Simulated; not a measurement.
Structures of equal composition on the (100) surface of rock-salt TiN: Mg on all Ti sites of the second plane; Mg on all Ti sites of the top plane. The slabs share one bottom face, and each structure is named by its start. These are constructed structures in small cells; real faces may alloy, dewet or reconstruct in larger ones, and not all known structures of the face are among them. Slabs of about 10 Å with all that they carry, Fermi-Dirac smearing of 0.1 eV. Bottom of the slabs: a bare face, its two planes held. Relaxed from the named starts with such symmetry as they have, on meshes of like density; energies extrapolated to zero smearing; no spin-orbit coupling, no U. Spin-polarised runs, if any, are marked in brackets, and their order is one that fits the cell; the others ran without spin.

Host crystal: rock-salt TiN, a metal or without a clear band gap (PBE).

Computed with r2SCAN, at the PBE geometry (plane waves to 500 eV, PAW).

Task: Rank these by energy per 1x1 cell (lowest first), as r2SCAN, at the PBE geometry gives it.

Result: Mg on all Ti sites of the top plane (0.000 eV), Mg on all Ti sites of the second plane (0.093 eV)
